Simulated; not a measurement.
Take KCl in the rock salt structure (space group Fm-3m, No. 225; a = 6.381 Å) as the base. Axes: x, y, z lie along the cube axes.

(Cell as relaxed with PBE.)

Levels (PAW): PBE (420 eV, spin-orbit coupling left out); PBEsol (420 eV, no spin-orbit coupling).

Each level relaxes its own structure.

| base | PBE | PBEsol |
|---|---|---|
| volume per atom | 32.48 Å³ | 30.43 Å³ |
| lattice parameter a | 6.381 Å | 6.244 Å |
| band gap | 5.05 eV | 5.10 eV |

Perturbation: the cell is stretched by 0.99 % along z with no lateral relaxation; the atoms relax in the strained cell.

| quantity | PBE | PBEsol |
|---|---|---|
| stress (xx, yy, zz, yz, xz, xy; compression positive) | (-0.06, -0.06, -0.33, 0.00, 0.00, 0.00) GPa | [?] |
| band gap | 5.01 eV | [?] |
| electron mass | 0.45 mₑ (at Γ) | [?] |
| shift of the gap caused by the change | -0.03 eV | [?] |

**Question.** Predict the PBEsol column.

**Answer.** 
- stress (xx, yy, zz, yz, xz, xy; compression positive), PBEsol: (-0.06, -0.06, -0.40, 0.00, 0.00, 0.00) GPa
- band gap, PBEsol: 5.07 eV
- electron mass, PBEsol: 0.44 mₑ (at Γ)
- shift of the gap caused by the change, PBEsol: -0.03 eV

PBE's band gap lies 0.054 eV below PBEsol's; the two agree on the shift of the gap caused by the change. Neither level is exact; PBEsol is the comparison here, not a measurement.

Effective masses come from finite differences of ±0.01 Å⁻¹. Stability against distortions was not tested.
